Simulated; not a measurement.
The parent structure is BiOF (space group P4/nmm, No. 129; a = 3.737 Å, c = 6.163 Å). Axes: x, y, z lie along a, b, c of the conventional cell.

The values are results of PBEsol/PAW, no spin-orbit coupling, not measurements.

Now apply this change: a pure shear with ε_xy = ε_yx = -0.0376, atoms relaxed at fixed cell.

Q: Predict the stress tensor and what it implies for the stiffness.

A: Stress of the strained cell less that of the base (GPa, compression positive):
```
   0.67    4.16    0.00
   4.16    0.67    0.00
   0.00    0.00    0.23
```

Then −Δσ/γ with γ = 2ε = -0.0752 gives secant stiffness values (nonlinear terms included at this strain): C66 ≈ 55 GPa.

As a check, the harmonic strain energy −½ V₀ Δσ:ε is 14 meV/atom; the computed energy rise is 14 meV/atom.

Whether these cells are dynamically stable was not tested.
